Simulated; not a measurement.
Response to strain in CuAu

Start from CuAu (space group P4/mmm, No. 123; a = 2.869 Å, c = 3.645 Å; relaxed with 0.1 eV smearing). Axes: x, y, z lie along a, b, c of the conventional cell.

Strains are applied to the cell and any free atomic positions relax.

All numbers come from PBE/PAW, spin-orbit coupling left out.

Candidates:
(a) uniaxial strain ε_xx = +1.50 %
(b) uniaxial strain ε_xx = +2.50 %
(c) uniaxial strain ε_xx = +3.00 %

Notes on the quantities. energy relative to the base: free energy F.

### Question
Order them by energy relative to the base, lowest first.

### Answer
(a) uniaxial strain ε_xx = +1.50 % (+1.6 meV/atom), (b) uniaxial strain ε_xx = +2.50 % (+4.4 meV/atom), (c) uniaxial strain ε_xx = +3.00 % (+6.2 meV/atom)

No phonon test of stability was made. All final runs are without spin polarisation.
